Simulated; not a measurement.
Reference: monolayer SnO, r2SCAN, rigid bands (plane waves, PAW, scalar-relativistic); geometry: cell and atoms relaxed with r2SCAN.

```
CELL_PARAMETERS angstrom
      3.77260     0.00000     0.00000
      0.00000     3.77260     0.00000
      0.00000     0.00000    18.22537
ATOMIC_POSITIONS crystal
  Sn 0.50000 0.00000 0.56426
  Sn 0.00000 0.50000 0.43574
  O  0.00000 0.00000 0.50000
  O  0.50000 0.50000 0.50000
```

The band gap is 3.44 eV and the electron conductivity mass is 1.06 mₑ.

Question: Replace O by Se on the same sites and relax within the square litharge structure (P4/nmm). This SnSe sheet is hypothetical: SnSe normally forms puckered orthorhombic layers. What happens?

Answer: band gap falls (3.44 eV to 1.19 eV); electron conductivity mass rises (1.06 mₑ to 1.51 mₑ).

Moves up to 5 % count as about the same. Masses are for dilute carriers at 300 K, harmonic means over directions unless an axis is named. Spin-orbit coupling is left out.
